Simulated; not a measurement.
## Enthalpy of formation of SiC (model structure, started from the beta GaS type, P6₃/mmc, No. 194, 8 atoms in the cell) at several levels of theory

No measured value is used here.

| level (code) | value (eV/atom) |
|---|---|
| PBE | 0.244 |
| PBEsol | ___ |
| PBE-D3(BJ) | 0.242 |

**Question.** Fill in the missing entries.

**Answer.** 
- PBEsol, value (eV/atom): 0.225

Each level is taken at its own relaxed cell. The program's density-functional and Hartree–Fock values are scalar-relativistic unless marked +SOC, with PAW data made under PBE.

A model structure was made by putting elements into a prototype or built by hand; it is no filed structure, need not be a known phase, and can be a saddle point held by its symmetry.
